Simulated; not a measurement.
## Parameter sweep on a (100) slab of AlP (cut from a parent of space group no. 216; 8 atoms in the cell)

```
CELL_PARAMETERS angstrom
      3.86997     0.00000     0.00000
     -3.86997     3.86997     0.00000
      0.00000     0.00000    23.57770
ATOMIC_POSITIONS crystal
  Al 0.99180 0.99788 0.47165
  Al 0.00256 0.50044 0.35559
  Al 0.00842 0.00393 0.70204
  Al 0.00896 0.50149 0.58510
  P  0.50632 0.50617 0.29908
  P  0.51031 0.00513 0.41351
  P  0.48167 0.48785 0.52819
  P  0.48996 0.99712 0.64484
```

Base run A: the program with PBE, harder PAW files (source: dft), self-consistent single point.

Its settings: basis.ecutwfc = 900 eV; kpoints.mp_grid.grid = 8 6 1; hamiltonian.xc = pbe; hamiltonian.pseudopotentials = {kind: paw, source: dft}; scf.occupations.method = cold; scf.occupations.width = 0.05 eV.

The starting cell comes from a database of computed structures (which also holds hypothetical and non-ambient phases and stackings), without a prior relaxation at this level. The slab is cut from that crystal, and its faces are unrelaxed. Its atoms were displaced at random. Spin polarisation is off, though cut faces can carry moments; the slab shows no gap. The two faces of this cut differ, and no dipole correction was used.

ΔF is the free energy per atom less that of run A. 

```json
[
 {"run": "A", "kpoints.mp_grid.grid, scf.occupations.width": "8 6 1, 0.05 eV", "ΔF (meV/atom)": "0.00", "largest force (eV/Å)": "0.869", "TS (meV/atom)": "0.1", "k-points": "26"},
 {"run": "B", "kpoints.mp_grid.grid, scf.occupations.width": "6 4 1, 0.03 eV", "ΔF (meV/atom)": "1.93", "largest force (eV/Å)": "0.875", "TS (meV/atom)": "0.2", "k-points": "14"},
 {"run": "C", "kpoints.mp_grid.grid, scf.occupations.width": "6 4 1, 0.1 eV", "ΔF (meV/atom)": "1.37", "largest force (eV/Å)": "0.876", "TS (meV/atom)": "0.7", "k-points": "14"},
 {"run": "D", "kpoints.mp_grid.grid, scf.occupations.width": "6 4 1, 0.3 eV", "ΔF (meV/atom)": "3.0", "largest force (eV/Å)": "0.865", "TS (meV/atom)": "-2.4", "k-points": "14"},
 {"run": "E", "kpoints.mp_grid.grid, scf.occupations.width": "7 5 1, 0.03 eV", "ΔF (meV/atom)": "0.46", "largest force (eV/Å)": "0.861", "TS (meV/atom)": "0.2", "k-points": "18"},
 {"run": "F", "kpoints.mp_grid.grid, scf.occupations.width": "7 5 1, 0.1 eV", "ΔF (meV/atom)": "0.62", "largest force (eV/Å)": "0.873", "TS (meV/atom)": "-0.5", "k-points": "18"},
 {"run": "G", "kpoints.mp_grid.grid, scf.occupations.width": "7 5 1, 0.3 eV", "ΔF (meV/atom)": "2.3", "largest force (eV/Å)": "0.868", "TS (meV/atom)": "-3.0", "k-points": "18"},
 {"run": "H", "kpoints.mp_grid.grid, scf.occupations.width": "8 6 1, 0.03 eV", "ΔF (meV/atom)": "0.00", "largest force (eV/Å)": "0.870", "TS (meV/atom)": "-0.1", "k-points": "26"},
 {"run": "I", "kpoints.mp_grid.grid, scf.occupations.width": "8 6 1, 0.1 eV", "ΔF (meV/atom)": "-0.05", "largest force (eV/Å)": "0.877", "TS (meV/atom)": "-0.3", "k-points": "26"},
 {"run": "J", "kpoints.mp_grid.grid, scf.occupations.width": "8 6 1, 0.3 eV", "ΔF (meV/atom)": "2.3", "largest force (eV/Å)": "0.865", "TS (meV/atom)": "-3.0", "k-points": "26"},
 {"run": "K", "kpoints.mp_grid.grid, scf.occupations.width": "10 7 1, 0.03 eV", "ΔF (meV/atom)": "0.34", "largest force (eV/Å)": "0.870", "TS (meV/atom)": "-0.1", "k-points": "36"},
 {"run": "L", "kpoints.mp_grid.grid, scf.occupations.width": "10 7 1, 0.1 eV", "ΔF (meV/atom)": "0.65", "largest force (eV/Å)": "0.875", "TS (meV/atom)": "-0.7", "k-points": "36"},
 {"run": "M", "kpoints.mp_grid.grid, scf.occupations.width": "10 7 1, 0.3 eV", "ΔF (meV/atom)": "2.5", "largest force (eV/Å)": "0.866", "TS (meV/atom)": "-2.9", "k-points": "36"}
]
```

Run D against A: The free energy rises by 3.0 meV/atom and the largest force moves little (0.869 to 0.865 eV/Å).

Run M against A: The free energy goes up by 2.5 meV/atom and the largest force hardly changes (0.869 to 0.866 eV/Å).

Keys are those of the program.
